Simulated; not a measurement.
Consider ZnF2 in the rutile structure (space group P4_2/mnm, No. 136; a = 4.7173 Å, c = 3.1285 Å). Axes: x, y, z lie along a, b, c of the conventional cell.

Calculations: plane-wave PAW DFT at the PBEsol level (unnamed code 420 eV), no spin-orbit coupling.

For the base:

| Item | Result |
|---|---|
| Electron mass | 0.40 mₑ along c, 0.44 mₑ across (at Γ) |

Modification: a pure shear with ε_xz = ε_zx = 0.0100; the atoms relax in the strained cell.

Estimate the effect on the stress.

The stress (xx, yy, zz, yz, xz, xy; compression positive) comes out as (0.03, 0.02, 0.00, 0.00, -0.69, 0.00) GPa.

Predict the new electron mass.

The electron mass goes from 0.40 mₑ along c, 0.44 mₑ across (at Γ) to 0.40 mₑ along z, 0.44 mₑ across (at Γ).

The levels and masses belong to the bands next to the band gap. Effective masses come from finite differences of ±0.01 Å⁻¹. Whether these cells are dynamically stable was not tested.
